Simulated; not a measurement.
# Rh under a change: biaxial strain −1.50 %, plane normal [001], relaxed out of plane

Base system: Rh in the fcc (Cu type) structure (space group Fm-3m, No. 225; a = 3.832 Å; relaxed with 0.1 eV smearing). Axes: x, y, z lie along the cube axes.

Modification: compressive biaxial strain of 1.50 % in the plane normal to [001], as in epitaxy on a mismatched substrate; the out-of-plane cell vector and the atoms relax.

All numbers come from an electronic-structure code, PBE, PAW, cutoff 420 eV, no spin-orbit coupling. Γ-centred 29×29×29 mesh, Fermi–Dirac width 0.1 eV.

The volume per atom drops by 0.24 Å³, from 14.07 Å³ to 13.83 Å³ and the space group changes from Fm-3m (No. 225) to I4/mmm (No. 139). The energy goes up by 8.9 meV/atom and the pressure (mean of the normal stresses, compression positive) goes from zero to 4.6 GPa. The band gap remains zero and the out-of-plane strain is +1.34 %. The ratio −ε⊥/ε∥ amounts to 0.89 and the mean in-plane stress (compression positive) is +6.9 GPa.

Whether these cells are dynamically stable was not tested. The final runs are not spin-polarised.
